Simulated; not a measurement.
## Hypothetical P6_3/mmc HgI2, element substitutions

The parent structure is HgI₂ in the 2H-MoS2 type structure (space group P6_3/mmc, No. 194; a = 4.166 Å, c = 14.183 Å; a hypothetical phase, not in the database extracts checked).

Each row replaces one element on all its sites; cell and atoms are relaxed.

The values are results of PBE-D3(BJ)/PAW, scalar-relativistic without spin-orbit coupling, earlier PAW set, not measurements.

```
variant  band gap  shortest interatomic distance     density  c/a ratio
-------  --------  -----------------------------  ----------  ---------
base      0.34 eV                        3.073 Å  7.08 g/cm³      3.404
I → Br    1.08 eV                        2.867 Å  6.81 g/cm³      3.408
I → Pb          …                              …           …          …
I → F     0.71 eV                        2.367 Å  8.36 g/cm³      2.676
```

Problem. What belongs in the blanks?

Solution. 
- I → Pb, band gap: zero
- I → Pb, shortest interatomic distance: 3.305 Å
- I → Pb, density: 11.91 g/cm³
- I → Pb, c/a ratio: 4.568

With Hg and I present, leaving out spin-orbit coupling can change the band edges. No phonon test of stability was made. As relaxed here, HgBr2, HgPb2 and HgF2 are hypothetical phases, not in the database extracts checked. HgPb2 and HgF2 changed shape or symmetry markedly on relaxing and may have left the parent's structure type.
